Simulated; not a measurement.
**SiC: response to strain**

Consider SiC in the zinc blende structure (space group F-43m, No. 216; a = 4.380 Å). Axes: x, y, z lie along the cube axes.

Strains are applied to the cell and any free atomic positions relax; under biaxial strain the out-of-plane vector relaxes too.

Method: plane-wave PAW DFT at the PBE level (unnamed code 420 eV), no SOC.

```json
[
 {"biaxial strain, plane normal [001], relaxed out of plane (%)": "-3", "out-of-plane strain (%)": "1.93"},
 {"biaxial strain, plane normal [001], relaxed out of plane (%)": "-2.5", "out-of-plane strain (%)": "1.62"},
 {"biaxial strain, plane normal [001], relaxed out of plane (%)": "-2", "out-of-plane strain (%)": "1.30"},
 {"biaxial strain, plane normal [001], relaxed out of plane (%)": "-1.5", "out-of-plane strain (%)": "?"},
 {"biaxial strain, plane normal [001], relaxed out of plane (%)": "-1", "out-of-plane strain (%)": "0.65"},
 {"biaxial strain, plane normal [001], relaxed out of plane (%)": "-0.5", "out-of-plane strain (%)": "0.33"},
 {"biaxial strain, plane normal [001], relaxed out of plane (%)": "0", "out-of-plane strain (%)": "0.00"}
]
```

Q: Fit ε⊥ = −νε + γε² (strains in %) to the rows shown and predict the withheld row.

A: Least squares on the printed values gives ν = 0.66 (the biaxial Poisson response) and γ = -0.005 (largest residual 0.00 %); this predicts 0.98 %, and the run gives 0.98 %, in agreement.

Stability against distortions was not tested.
